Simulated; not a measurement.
## A computed series for NbC: point defects

Take a 16-atom supercell of NbC in the rock salt structure (space group Fm-3m, No. 225) at its relaxed geometry as the base.

```yaml
crystal:
  lattice:
    - [0.00000, 4.48187, 4.48187]
    - [4.48187, 0.00000, 4.48187]
    - [4.48187, 4.48187, 0.00000]
  atoms:
    - { symbol: C, position: [0.00000, 0.00000, 0.00000] }
    - { symbol: C, position: [0.00000, 0.00000, 0.50000] }
    - { symbol: C, position: [0.00000, 0.50000, 0.00000] }
    - { symbol: C, position: [0.00000, 0.50000, 0.50000] }
    - { symbol: C, position: [0.50000, 0.00000, 0.00000] }
    - { symbol: C, position: [0.50000, 0.00000, 0.50000] }
    - { symbol: C, position: [0.50000, 0.50000, 0.00000] }
    - { symbol: C, position: [0.50000, 0.50000, 0.50000] }
    - { symbol: Nb, position: [0.25000, 0.25000, 0.25000] }
    - { symbol: Nb, position: [0.25000, 0.25000, 0.75000] }
    - { symbol: Nb, position: [0.25000, 0.75000, 0.25000] }
    - { symbol: Nb, position: [0.25000, 0.75000, 0.75000] }
    - { symbol: Nb, position: [0.75000, 0.25000, 0.25000] }
    - { symbol: Nb, position: [0.75000, 0.25000, 0.75000] }
    - { symbol: Nb, position: [0.75000, 0.75000, 0.25000] }
    - { symbol: Nb, position: [0.75000, 0.75000, 0.75000] }
```

One neutral defect a cell, atoms relaxed at fixed cell.

The values are results of Kohn–Sham DFT with the r2SCAN functional, run with PAW and 500 eV plane waves, scalar-relativistic without spin-orbit coupling, not measurements.

```csv
case,energy gained by relaxation,largest displacement of a host atom from its site in the perfect cell,pressure
perfect supercell,–,–,0.0 GPa
"Pb on a C site, symmetric start",9.42 eV,0.23 Å,39.9 GPa
"Zn on a Nb site, symmetric start",0.04 eV,0.03 Å,-0.8 GPa
H interstitial (started 1.58 Å from the nearest host atom),–,0.15 Å,6.1 GPa
"Be on a Nb site, symmetric start",0.02 eV,0.02 Å,-7.1 GPa
"C on a Nb site (antisite), symmetric start",0.04 eV,0.03 Å,-5.9 GPa
```

The cell is small, so the values are those of an ordered compound at a high defect concentration; dilute-limit values will differ. Defects with a symmetric start kept the site's symmetry and may sit on a saddle; the others started slightly shaken. All final runs are without spin polarisation. An odd electron count without spin: NbC, Nb7ZnC8, Nb8HC8, BeNb7C8 and Nb7C9.
